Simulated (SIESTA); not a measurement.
Worked example: self-consistent single point of HgTe (Imm2, 2 atoms in the cell) in SIESTA.

Method of the run: GGA PBEsol, numerical atomic orbitals DZP, PseudoDojo PBEsol standard norm-conserving potentials (rewritten from UPF to PSML) (SIESTA).

The change in words: 1 x 1 x 1 supercell, one Te atom moved by 0.02 angstrom along z. Reference geometry:
```
CELL_PARAMETERS angstrom
      0.00000     3.21385     3.21385
      3.21385     0.00000     3.21385
      3.21385     3.21385     0.00000
ATOMIC_POSITIONS crystal
  Hg 0.00000 0.00000 0.00000
  Te 0.25000 0.25000 0.25000
```

Reference input (self-consistent single point, DFT, GGA PBEsol, numerical atomic orbitals DZP, PseudoDojo PBEsol standard norm-conserving potentials (rewritten from UPF to PSML)): XC.functional = GGA; XC.authors = PBEsol; potentials = PseudoDojo PBEsol standard; PAO.BasisSize = DZP; PAO.EnergyShift = 0.01 Ry; MeshCutoff = 350 Ry; kgrid.MonkhorstPack = 7 7 7; OccupationFunction = FD; ElectronicTemperature = 10 meV; MaxSCFIterations = 150; SCF.Mixer.Method = Broyden; SCF.Mixer.Weight = 0.2. This run's input differs from it in these lines:

```diff
@@ -19,3 +19,3 @@
      0.000000000    0.000000000    0.000000000  1
-     1.606925000    1.606925000    1.606925000  2
+     1.606925000    1.606925000    1.626928002  2
 %endblock AtomicCoordinatesAndAtomicSpecies
```

Output, abridged:

```
        iscf     Eharris(eV)        E_KS(eV)     FreeEng(eV)     dDmax    Ef(eV) dHmax(eV)
   scf:    1    -7294.956328    -7343.046637    -7343.046791  0.845268  0.819088 40.337593
   scf:    2    -7391.219732    -7372.324690    -7372.324690  0.493320 -1.189496 13.745522
   scf:    3    -7376.877938    -7375.123029    -7375.123029  0.315702 -1.802812  3.730639
   scf:    4    -7373.780252    -7374.798226    -7374.798229  0.343886 -2.466173  5.581383
   scf:    5    -7375.581075    -7375.281780    -7375.281780  0.220212 -2.278919  1.139968
   [... 2 lines left out ...]
   scf:    8    -7375.303436    -7375.303065    -7375.303065  0.007072 -2.219795  0.017833
   scf:    9    -7375.303076    -7375.303072    -7375.303072  0.000701 -2.216129  0.001166
   scf:   10    -7375.303072    -7375.303072    -7375.303072  0.000056 -2.216106  0.001013
   scf:   11    -7375.303072    -7375.303072    -7375.303072  0.000026 -2.216108  0.000795
SCF Convergence by DM+H criterion
max |DM_out - DM_in|         :     0.0000263680
max |H_out - H_in|      (eV) :     0.0007951972
SCF cycle converged after 11 iterations

Using DM_out to compute the final energy and forces

siesta: E_KS(eV) =            -7375.3031

siesta: E_KS - E_eggbox =     -7375.3031

siesta: Atomic forces (eV/Ang):
     1    0.000005    0.000005    0.104538
     2   -0.000004   -0.000004   -0.100706
   Tot    0.000001    0.000001    0.003833
   Max    0.104538
   Res    0.059259    sqrt( Sum f_i^2 / 3N )
   Max    0.104538    constrained

Stress tensor Voigt[x,y,z,yz,xz,xy] (kbar):       11.36       11.36       11.61       -0.15       -0.15        2.79
(Free)E + p*V (eV/cell)    -7375.7772
Target enthalpy (eV/cell)    -7375.3031

siesta: Program's energy decomposition (eV):
siesta: FreeEng =     -7375.303072

   [... lines left out ...]
siesta:     0.007090    0.001741   -0.000093
siesta:     0.001741    0.007090   -0.000093
siesta:    -0.000093   -0.000093    0.007246

siesta: Cell volume =         66.390632 Ang**3

siesta: Pressure (static):
siesta:                Solid            Molecule  Units
siesta:          -0.00007779         -0.00006865  Ry/Bohr**3
siesta:          -0.00714191         -0.00630358  eV/Ang**3
siesta:         -11.44260698        -10.09944612  kBar
```

The run converged in 11 iterations. Against the reference run the free energy hardly moves (within 1 meV/atom), the pressure stays at -1.14 GPa, the largest force goes from 0.000 to 0.105 eV/Å and the gap on the mesh goes from 0.398 to 0.386 eV.

The starting cell has typed, rounded lattice constants, without a prior relaxation at this level. Its lattice was rescaled by up to half a per cent. For this run, on top of that: 1 x 1 x 1 supercell, one Te atom moved by 0.02 angstrom along z. Spin-orbit coupling is off. Real zinc-blende HgTe is a zero-gap semimetal with inverted bands, so the open gap found here is a miss of this setup, not a property of the material. Values carry the incompleteness of an atom-centred basis.
